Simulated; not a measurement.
# Ba_Pb (orthorhombic CsPbBr3 host)

Computed with PBE, PAW (plane waves to 420 eV). Cell: 80 sites, 2×1×2 repeats of a cell of 20 atoms; final energies on a 1×2×1 shifted mesh. Site at the start: the Pb site. Finite-size correction: monopole term and site-potential alignment. Dielectric constants: PBE linear response of the host. Host gap at this level: 2.13 eV. A cell of this size leaves errors of a few tenths of an eV.  Spin–orbit coupling is left out, which matters for these heavy elements. Each state is the lowest found from its start.

Charges with a result: +1, 0, −1. Others weren't obtained, and one of them could lie lower, also by skipping a charge.

```tsv
charge	moment (μB)	point group	largest move off a lattice site (Å)	image correction with alignment (eV)
+1*	quenched	–	0.29	–
0	not spin-polarised	Ci	0.32	0.00
−1*	1.0	–	0.33	–
```

* At this level the carrier isn't localised at the defect: at charge +1 holes occupy the valence band; at charge −1 electrons occupy the conduction band. Such a state is shallow or no state of the defect, and this cell gives it no level.

Point groups are those of the whole cell at tolerances of 0.03 and 0.1 Å ("near" where only the looser one holds); none is given for unsettled states.

Starting moments that weren't kept: charge +1 began with 1 μB and ended with 0.0. With an odd number of electrons, that takes fractional occupations, which share the hole between both spins; it doesn't show that the hole has no spin.

Flagged in the runs: a host whose relaxation on this sampling wasn't shown to rest, a strain field that reaches the edge of the cell.

All states together cost roughly 80 core-minutes.
